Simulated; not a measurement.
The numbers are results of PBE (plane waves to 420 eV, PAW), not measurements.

Planar average of the electrostatic potential across the slab, in eV from the highest filled level, for the (113) surface of silicon, 1 pair of surface atoms bonded, Ge on the surface atoms and those under them, Cl on every dangling bond (bottom of the slab: built like the top, H on every dangling bond, free):

(z (Å), V (eV)): (4.17, 4.63); (4.47, 4.63); (4.76, 4.63); (5.06, 4.63); (5.36, 4.63); (5.66, 4.63); (5.96, 4.63); (6.25, 4.63); (6.55, 4.62); (6.85, 4.61); (7.15, 4.59); (7.44, 4.52); (7.74, 4.36); (8.04, 3.94); (8.34, 2.83); (8.64, 1.74); (8.93, 1.22); (9.23, -0.93); (9.53, -4.40); (9.83, -6.59); (10.12, -6.16); (10.42, -4.09); (10.72, -3.23); (11.02, -4.59); (11.32, -6.37); (11.61, -6.30); (11.91, -4.39); (12.21, -2.80); (12.51, -3.27); (12.80, -5.37); (13.10, -6.54); (13.40, -5.53); (13.70, -3.43); (14.00, -2.75); (14.29, -4.23); (14.59, -6.19); (14.89, -6.33); (15.19, -4.51); (15.48, -2.82); (15.78, -3.19); (16.08, -5.27); (16.38, -6.56); (16.68, -5.66); (16.97, -3.49); (17.27, -2.65); (17.57, -4.07); (17.87, -6.21); (18.16, -6.57); (18.46, -4.84); (18.76, -3.06); (19.06, -3.24); (19.36, -5.01); (19.65, -6.21); (19.95, -5.37); (20.25, -3.32); (20.55, -2.37); (20.84, -3.33); (21.14, -5.03); (21.44, -5.65); (21.74, -4.69); (22.04, -3.04); (22.33, -2.35); (22.63, -3.19); (22.93, -4.52); (23.23, -4.65); (23.52, -3.25); (23.82, -1.02); (24.12, 0.08); (24.42, -0.08); (24.72, -1.09); (25.01, -1.90); (25.31, -1.03); (25.61, 1.00); (25.91, 3.11); (26.20, 5.04); (26.50, 5.84); (26.80, 6.10); (27.10, 6.20); (27.40, 6.23); (27.69, 6.24); (27.99, 6.24); (28.29, 6.25); (28.59, 6.25); (28.88, 6.25); (29.18, 6.25); (29.48, 6.25); (29.78, 6.25)

Model: 44-atom slab, 17.0 Å thick at the start with caps and adatoms, 4x5x1 mesh, Fermi-Dirac 0.025 eV, dipole correction, 4 atoms held, the rest relaxed; no symmetry held; no spin, no spin-orbit, no U. It is one candidate, not shown to be the stable structure of the face.

Problem. The surface cell has an area of 49.62 Å². What dipole along the normal does the step between the two vacuum levels imply?

Solution. the top vacuum level lies 1.62 eV above the bottom one; p = −ε₀ A ΔV (ε₀ = 0.005526 e/(V·Å)) gives -0.44 e·Å a cell.
